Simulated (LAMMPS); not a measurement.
Pressure dependence of HgSe (zinc blende) at 630 K, from the crystal.

Model: classical MD, pair style sw, file CdTeZnSeHgS0.sw; code LAMMPS.

```csv
P (GPa),state,volume,coordination number of Hg by Se
0,crystal; no diffusion seen in 30 ps,28.4492 ± 0.0002 Å³/atom,4.00 (counted to 3.58 Å)
2,crystal; no diffusion seen in 30 ps,27.3545 ± 0.0005 Å³/atom,4.00 (counted to 3.54 Å)
5,crystal; no diffusion seen in 30 ps,25.984 ± 0.002 Å³/atom,4.00 (counted to 3.50 Å)
```

Caution: a run this short can hold a crystal over, or a liquid under, the potential's own melting point, which these runs don't give. It can also hold zinc blende where another crystal structure is stable: real HgSe turns to the cinnabar structure under pressure, so the compressed rows describe zinc blende held in the model, not the stable phase.

Estimate the isothermal bulk modulus at zero pressure. A parabola P(ln V) through the three points gives −dP/d ln V = 48 GPa at zero pressure.

States go by the mean squared displacement: a species diffuses where it passes 1.5 Å², still rises and gives D over 1e-6 cm²/s; a crystal has left its structure where atoms lie 0.35 Å off their sites on average or a cubic box changes its shape by 3 %, or the axial ratios of another lie 8 % off the starting cell's, which the potential's own relaxation can also do.

The ± values are statistical; the model's systematic error is not in them.
